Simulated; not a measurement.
Starting structure for the (110) surface of germanium, Si on the surface atoms and those under them, no caps (bottom of the slab: Ge with H on every dangling bond, free to relax).

```xyz
16
Lattice="4.0729 0.0000 0.0000 0.0000 5.7600 0.0000 0.0000 0.0000 30.0000" Properties=species:S:1:pos:R:3 pbc="T T T"
Ge     0.0000     0.0000     9.5315
Ge     2.0365     4.3200     9.5315
Ge     2.0365     2.8800    11.5680
Ge     0.0000     1.4400    11.5680
Ge     0.0000     0.0000    13.6044
Ge     2.0365     4.3200    13.6044
Ge     2.0365     2.8800    15.6409
Ge     0.0000     1.4400    15.6409
Ge     0.0000     0.0000    17.6774
Ge     2.0365     4.3200    17.6774
Si     2.0365     2.8800    19.7138
Si     0.0000     1.4400    19.7138
Si     0.0000     0.0000    21.7503
Si     2.0365     4.3200    21.7503
H      0.0000     0.9064     8.2497
H      2.0365     3.4136     8.2497
```

All values below come from PBE (plane waves to 420 eV, PAW).

Set-up: 16 atoms, 13.5 Å thick at the start with caps and adatoms (thin: gaps and levels are the slab's own); mesh 7x5x1; 0.025 eV smearing; dipole correction on; 2 atoms held, the rest relaxed; symmetry of the start imposed; no spin (no spin-polarised run to compare, though such a face may carry moments), no spin-orbit, no U. Held atoms (counted from 1): 7, 8.

**Question.** Which atoms move most when this structure relaxes, how far, and what energy is gained?

**Answer.** the energy falls by 0.71 eV. It is one candidate, not shown to be the stable structure of the face. Moves over a fifth of the largest (Å, atoms counted from 1):

| atom | Δx | Δy | Δz |
|---|---|---|---|
| Si13 | 0.00 | -0.17 | -0.57 |
| Si14 | 0.00 | 0.17 | -0.57 |
| Si11 | 0.00 | -0.10 | -0.08 |
| Si12 | 0.00 | 0.10 | -0.08 |

Path of the relaxation:

```
step  E − E_final (eV)  largest force component (eV/Å)
----  ----------------  ------------------------------
1                0.709                           0.809
2                0.280                           0.656
3                0.062                           0.192
4                0.009                           0.377
5                0.001                           0.082
6                0.000                           0.012
```
